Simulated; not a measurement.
Response to strain in PbO

Consider PbO (space group P4/nmm, No. 129; layered, stacked along the Cartesian z axis).

```
CELL_PARAMETERS angstrom
      4.03423     0.00000     0.00000
      0.00000     4.03423     0.00000
      0.00000     0.00000     4.99370
ATOMIC_POSITIONS crystal
  Pb 0.50000 0.00000 0.76226
  Pb 0.00000 0.50000 0.23774
  O  0.50000 0.50000 0.00000
  O  0.00000 0.00000 0.00000
```

Cartesian axes are those of the cell as printed.

Strains are applied to the cell and any free atomic positions relax; under biaxial strain the out-of-plane vector relaxes too.

Level of theory: PBE-D3(BJ), PAW, cutoff 420 eV, scalar-relativistic without spin-orbit coupling.

| biaxial strain, plane normal [001], relaxed out of plane (%) | out-of-plane strain (%) |
|---|---|
| 0 | 0.00 |
| 0.6 | -0.86 |
| 1.2 | -1.74 |
| 1.8 | -2.70 |
| 2.4 | ? |
| 3 | -4.64 |

Task: Fit ε⊥ = −νε + γε² (strains in %) to the rows shown and predict the withheld row.

Result: Least squares on the printed values gives ν = 1.41 (the biaxial Poisson response) and γ = -0.047 (largest residual 0.02 %); this predicts -3.65 %, and the run gives -3.66 %, in agreement.

Stability against distortions was not tested. The D3 term's C6 switches between coordination references near this geometry, which can add small steps to energies.
